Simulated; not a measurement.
```yaml
crystal:
  lattice:
    - [3.77793, 0.00000, 0.00000]
    - [0.00000, 3.77793, 0.00000]
    - [1.88897, -1.88897, 2.80642]
  atoms:
    - { symbol: Mg, position: [0.00000, 0.00000, 0.00000] }
    - { symbol: Se, position: [0.50000, 0.50000, 0.00000] }
```

No spin polarisation.

Method: PBE/PAW, no spin-orbit coupling. k-mesh 10×10×10 (Γ-centred); smearing 0.05 eV (Fermi–Dirac).

Problem. Predict the band gap and gap character.

Solution. 
```json
{
  "band_gap": "1.64 eV",
  "gap_character": "indirect, Γ → X"
}
```

The cells carry an imposed strain or load. No phonon test of stability was made. The cell was made from MgSe in the rock salt structure (space group Fm-3m, No. 225) by this change: biaxial strain −3.00 %, plane normal [001], relaxed out of plane.
